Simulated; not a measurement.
# A series of runs on Cs2NaBiF6 (Fm-3m, 10 atoms in the cell)

```
Cs2NaBiF6
1.0
    0.00000     4.51826     4.51826
    4.51826     0.00000     4.51826
    4.51826     4.51826     0.00000
F Na Bi Cs
6 1 1 2
Cartesian
  2.16877   4.51826   4.51826
  4.51826   2.16877   4.51826
  6.86776   4.51826   4.51826
  4.51826   6.86776   4.51826
  4.51826   4.51826   2.16877
  4.51826   4.51826   6.86776
  4.51826   4.51826   4.51826
  0.00000   0.00000   0.00000
  2.25913   2.25913   2.25913
  6.77740   6.77740   6.77740
```

Base run A: PBEsol, default PAW files made with PBE run with an electronic-structure code, self-consistent single point.

Its settings: basis.ecutwfc = 420 eV; kpoints.mp_grid.grid = 4 4 4; hamiltonian.xc = pbesol; hamiltonian.pseudopotentials = {kind: paw} (the program's default PAW files); scf.occupations.method = methfessel_paxton; scf.occupations.width = 0.1 eV.

The starting cell comes from a database of published, mostly measured structures (it also holds non-ambient and calculated ones), without a prior relaxation at this level. Its lattice was rescaled by a random factor within 2.5 % of one. Spin-orbit coupling is off. In the base run, with a pressure of about 5 GPa the cell is away from its equilibrium volume at this level. In the base run, forces exceed 1 eV/Å. The program's pressure includes its estimate of the finite-basis (Pulay) stress.

ΔF is the free energy per atom less that of run A. 

The first pressure column holds the program's estimate of the finite-basis (Pulay) stress, which hides part of the cutoff error; the other is without it.

In some runs the Pulay estimate is large (up to 84 GPa), a sign of a cutoff far from converged.

Run A gave: pressure (GPa) 5.21; largest force (eV/Å) 1.388; gap on the mesh (eV) 4.806; pressure at a fixed set of plane waves (GPa) 4.78.

Runs:
- B: lattice scaled by 0.97
- C: lattice scaled by 0.97; basis.ecutwfc: 420 eV → 250 eV
- D: lattice scaled by 0.985
- E: lattice scaled by 0.985; basis.ecutwfc: 420 eV → 250 eV
- F: lattice scaled by 1.015
- G: lattice scaled by 1.015; basis.ecutwfc: 420 eV → 250 eV
- H: lattice scaled by 1.03
- I: lattice scaled by 1.03; basis.ecutwfc: 420 eV → 250 eV
- J: basis.ecutwfc: 420 eV → 250 eV

Q: What does run J change against A?

A: The free energy goes up by 1.87 eV/atom, the pressure goes from 5.21 to 4.51 GPa, the largest force goes from 1.388 to 1.066 eV/Å and the gap on the mesh goes from 4.806 to 4.932 eV.

Q: What does run D change against A?

A: The free energy goes up by 35.3 meV/atom, the pressure goes from 5.21 to 8.81 GPa, the largest force goes from 1.388 to 1.920 eV/Å and the gap on the mesh goes from 4.806 to 4.676 eV.

Q: What does run C change against A?

A: The free energy rises by 1.94 eV/atom, the pressure goes from 5.21 to 11.61 GPa, the largest force goes from 1.388 to 2.083 eV/Å and the gap on the mesh goes from 4.806 to 4.639 eV.

```csv
run,ΔF (meV/atom),pressure (GPa),largest force (eV/Å),gap on the mesh (eV),pressure at a fixed set of plane waves (GPa)
A,0.00,5.21,1.388,4.806,4.78
B,89.4,13.24,2.531,4.509,12.78
C,1942.7,11.61,2.083,4.639,-72.45
D,35.3,8.81,1.920,4.676,8.36
E,1902.6,8.39,1.510,4.828,-73.56
F,-19.5,2.30,0.926,4.868,1.89
G,1846.7,1.79,0.706,4.994,-73.03
H,-25.3,-0.05,0.524,4.888,-0.44
I,1870.8,-0.54,0.380,5.003,-73.05
J,1871.5,4.51,1.066,4.932,-73.70
```

Keys are those of the program.
